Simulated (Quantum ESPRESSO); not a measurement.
Worked example: self-consistent single point of HfCuSn (P6_3mc, 6 atoms in the cell) in Quantum ESPRESSO.

Method of the run: PBEsol, GBRV 1.5 ultrasoft (PBESOL) pseudopotentials (plane waves; Quantum ESPRESSO).

The change in words: lattice scaled by 1.03; ecutwfc: 50 Ry → 30 Ry; ecutrho: 400 Ry → 240 Ry. Reference geometry:
```xyz
6
Lattice="4.4040 0.0000 0.0000 -2.2020 3.8139 0.0000 0.0000 0.0000 6.3496" Properties=species:S:1:pos:R:3 pbc="T T T"
Hf     0.0000     0.0000     0.0312
Hf     0.0000     0.0000     3.2060
Cu     0.0000     2.5426     4.3592
Cu     2.2020     1.2713     1.1844
Sn     0.0000     2.5426     1.6531
Sn     2.2020     1.2713     4.8279
```

Reference input (self-consistent single point, DFT, PBEsol, plane waves, GBRV 1.5 ultrasoft (PBESOL) pseudopotentials): ecutwfc = 50 Ry; ecutrho = 400 Ry; occupations = smearing; smearing = gauss; degauss = 0.0036749 Ry; K_POINTS = automatic 5 5 3 0 0 0; conv_thr = 1e-11 Ry. This run's input differs from it in these lines:

```diff
@@ -12,4 +12,4 @@
  ntyp = 3
- ecutwfc = 50
- ecutrho = 400
+ ecutwfc = 30
+ ecutrho = 240
  occupations = 'smearing'
@@ -26,8 +26,8 @@
 ATOMIC_POSITIONS {angstrom}
-Hf    0.00000000    0.00000000    0.03123988
-Hf    0.00000000    0.00000000    3.20602388
-Cu    0.00000000    2.54262957    4.35916892
-Cu    2.20198180    1.27131478    1.18438492
-Sn    0.00000000    2.54262957    1.65311003
-Sn    2.20198180    1.27131478    4.82789403
+Hf    0.00000000    0.00000000    0.03217707
+Hf    0.00000000    0.00000000    3.30220457
+Cu    0.00000000    2.61890837    4.48994396
+Cu    2.26804118    1.30945419    1.21991646
+Sn    0.00000000    2.61890837    1.70270332
+Sn    2.26804118    1.30945419    4.97273082
 K_POINTS {automatic}
@@ -35,5 +35,5 @@
 CELL_PARAMETERS {bohr}
-   8.32228506     0.00000000     0.00000000
-  -4.16114253     7.20731028     0.00000000
-   0.00000000     0.00000000    11.99894453
+   8.57195334     0.00000000     0.00000000
+  -4.28597667     7.42352935     0.00000000
+   0.00000000     0.00000000    12.35891279
```

Log, with long lists cut:

```
     Self-consistent Calculation

     iteration #  1     ecut=    30.00 Ry     beta= 0.70

     negative rho (up, down):  2.033E-01 0.000E+00

     total energy              =   -1324.34201520 Ry
     estimated scf accuracy    <     161.04464959 Ry

     iteration #  2     ecut=    30.00 Ry     beta= 0.70

     negative rho (up, down):  1.744E-01 0.000E+00

     total energy              =   -1418.05059210 Ry
     estimated scf accuracy    <     354.62227006 Ry

     iteration #  3     ecut=    30.00 Ry     beta= 0.70

     negative rho (up, down):  2.100E-01 0.000E+00

     total energy              =   -1444.47532074 Ry
     estimated scf accuracy    <      49.68986775 Ry

   [... 15 blocks of this kind left out ...]

     iteration # 19     ecut=    30.00 Ry     beta= 0.70

     negative rho (up, down):  2.237E-01 0.000E+00

     total energy              =   -1441.83906280 Ry
     estimated scf accuracy    <          7.8E-11 Ry

     iteration # 20     ecut=    30.00 Ry     beta= 0.70

     negative rho (up, down):  2.237E-01 0.000E+00
     End of self-consistent calculation

     the Fermi energy is    14.2985 ev

!    total energy              =   -1441.83906280 Ry
     estimated scf accuracy    <          7.3E-12 Ry
     smearing contrib. (-TS)   =      -0.00013632 Ry
     internal energy E=F+TS    =   -1441.83892647 Ry

     convergence has been achieved in  20 iterations

     negative rho (up, down):  2.237E-01 0.000E+00

     Forces acting on atoms (cartesian axes, Ry/au):

     atom    1 type  1   force =     0.00000000    0.00000000    0.00256591
     atom    2 type  1   force =     0.00000000    0.00000000    0.00256591
     atom    3 type  2   force =     0.00000000    0.00000000   -0.00301776
     atom    4 type  2   force =     0.00000000   -0.00000000   -0.00301776
     atom    5 type  3   force =     0.00000000   -0.00000000    0.00045185
   [... lines left out ...]
     Total force =     0.005638     Total SCF correction =     0.000001
   [... lines left out ...]

     negative rho (up, down):  2.237E-01 0.000E+00
          total   stress  (Ry/bohr**3)                   (kbar)     P=     -386.13
  -0.00261247  -0.00000000   0.00000000         -384.31       -0.00        0.00
  -0.00000000  -0.00261247  -0.00000000           -0.00     -384.31       -0.00
   0.00000000  -0.00000000  -0.00264965            0.00       -0.00     -389.78

   JOB DONE.
```

The run converged in 20 iterations. Against the reference run the free energy goes up by 530 meV/atom, the pressure goes from 0.15 to -38.61 GPa and the largest force goes from 0.115 to 0.078 eV/Å. Two changes act at once here: the stretch alone would pull the pressure below zero, but 30 Ry is too low a cutoff for this system, and most of the energy rise and of the negative pressure comes from the incomplete basis (Pulay stress). Neither is a measure of the material's stiffness.

The starting cell comes from a database of computed structures (which also holds hypothetical and non-ambient phases and stackings), without a prior relaxation at this level. Its lattice was rescaled by a random factor within 2.5 % of one. For this run, on top of that: lattice scaled by 1.03. Spin polarisation is off.

Cost on one core of a shared machine: roughly 2 min.
